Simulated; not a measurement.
Results of PBE0 (PAW) for LaCl₃ (P6₃/m, No. 176; cell taken from a computed entry).

Numerical settings: plane-wave cutoff 500 eV, 4×4×6 k mesh (along the axes of the cell as run), gaussian smearing 0.02 eV, scalar-relativistic PAW data made under PBE.

Cell (relaxed with r²SCAN):

```xyz
8
Lattice="7.5477 0.0000 0.0000 -3.7738 6.5365 0.0000 0.0000 0.0000 4.3791" Properties=species:S:1:pos:R:3 pbc="T T T"
La     3.7738     2.1788     3.2843
La     0.0000     4.3576     1.0948
Cl     1.9778     4.5528     3.2843
Cl     1.7960     1.9837     1.0948
Cl     4.5938     3.9892     1.0948
Cl    -0.8199     2.5473     3.2843
Cl    -1.1579     5.9729     3.2843
Cl     4.9317     0.5636     1.0948
```

Q: What does this level give for the band gap?

A: 
band gap: 6.51 eV (on the SCF k mesh)

Note: cell and atoms aren't relaxed at this level (largest force component 0.07 eV/Å, pressure -0.3 GPa).

Spin–orbit coupling is not included.

Computed values are for the static lattice.

The result took around 15 core-minutes (rough).

The program is a quantum-chemistry and plane-wave code.
